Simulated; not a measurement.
A working input for ZnS (P6_3mc, 28 atoms in the cell) (DFT, PBE, plane waves, PAW files):

Input:
```yaml
# ZnS
crystal:
  lattice:
    - [3.86040400, 0.00000000, 0.00000000]
    - [-1.93020200, 3.34320700, 0.00000000]
    - [0.00000000, 0.00000000, 44.20171100]
  atoms:
    - { symbol: Zn, position: [0.66666700, 0.33333300, 0.07150000] }
    - { symbol: Zn, position: [0.33333300, 0.66666700, 0.57150000] }
    - { symbol: Zn, position: [0.00000000, 0.00000000, 0.64290000] }
    - { symbol: Zn, position: [0.00000000, 0.00000000, 0.14290000] }
    - { symbol: Zn, position: [0.33333300, 0.66666700, 0.78570000] }
    - { symbol: Zn, position: [0.66666700, 0.33333300, 0.28570000] }
    - { symbol: Zn, position: [0.00000000, 0.00000000, 0.35720000] }
    - { symbol: Zn, position: [0.00000000, 0.00000000, 0.85720000] }
    - { symbol: Zn, position: [0.66666700, 0.33333300, 0.92860000] }
    - { symbol: Zn, position: [0.33333300, 0.66666700, 0.42860000] }
    - { symbol: Zn, position: [0.33333300, 0.66666700, 0.21430000] }
    - { symbol: Zn, position: [0.66666700, 0.33333300, 0.71430000] }
    - { symbol: Zn, position: [0.33333300, 0.66666700, 0.00000000] }
    - { symbol: Zn, position: [0.66666700, 0.33333300, 0.50000000] }
    - { symbol: S, position: [0.33333300, 0.66666700, 0.48200000] }
    - { symbol: S, position: [0.66666700, 0.33333300, 0.98200000] }
    - { symbol: S, position: [0.33333300, 0.66666700, 0.05360000] }
    - { symbol: S, position: [0.66666700, 0.33333300, 0.55360000] }
    - { symbol: S, position: [0.66666700, 0.33333300, 0.33930000] }
    - { symbol: S, position: [0.33333300, 0.66666700, 0.83930000] }
    - { symbol: S, position: [0.00000000, 0.00000000, 0.41070000] }
    - { symbol: S, position: [0.00000000, 0.00000000, 0.91070000] }
    - { symbol: S, position: [0.66666700, 0.33333300, 0.76780000] }
    - { symbol: S, position: [0.33333300, 0.66666700, 0.26780000] }
    - { symbol: S, position: [0.00000000, 0.00000000, 0.19640000] }
    - { symbol: S, position: [0.00000000, 0.00000000, 0.69640000] }
    - { symbol: S, position: [0.66666700, 0.33333300, 0.12500000] }
    - { symbol: S, position: [0.33333300, 0.66666700, 0.62500000] }
kpoints:
  mp_grid: { grid: [7, 7, 1] }
hamiltonian:
  xc: pbe
  pseudopotentials: { paw: { folder: ./paw }, kind: paw }
scf:
  occupations: { method: fixed }
output:
  forces: true
  eigenvalues: true
  stress: true
```

The run converged in 10 iterations: free energy E − TS (on the zero of these files) -59118.2761 eV; top of the valence band (on the code's own zero) 5.36 eV; gap on the k-point mesh 1.97 eV; pressure -0.69 GPa; largest force (vector length) 0.031 eV/Å. Each of these slips is then made, one at a time:

(1)
```diff
-  xc: pbe
+  xc: PBE96
```

(2)
```diff
+  hubbard:
+    sites:
+      - { species: Ni, l: d, u_eff: 4.0 }
+    projectors: ortho-atomic
```

Q: How does each altered input end?

A: 
(1) A value that the program does not know. The program stopped before any SCF iteration.
```
Error: YAML parse error: error: line 39 column 7: hamiltonian.xc: unknown variant `PBE96`, expected one of `lda`, `lda-pw`, `pw92`, `pbe`, `pbesol`, `rpbe`, `revpbe`, `blyp`, `pbe0`, `revpbe0`, `b3lyp`, `b3lyp5`, `hse06`, `wpbeh`, `hiss`, `lc_wpbe`, `cam_b3lyp`, `hf`, `r2scan`, `r2scanh`, `r2scan0`, `r2scan50`
  --> <input>:39:7
   |
37  [...]
```

(2) A Hubbard U for an element that is not in the cell. The program stopped before any SCF iteration, with the message: Error: inconsistent input (hamiltonian.hubbard.sites[].species, crystal.atoms): hamiltonian.hubbard: Ni is not a species of this cell.

The starting cell comes from a database of computed structures (which also holds hypothetical and non-ambient phases and stackings), without a prior relaxation at this level. Its lattice was rescaled by a random factor within 2.5 % of one. The program's pressure includes its estimate of the finite-basis (Pulay) stress.

Left out of this page: 2 runs of the series outside the window shown, repeating another row's setting, or not comparable; 1 run of the series stopped by limits of time or memory.
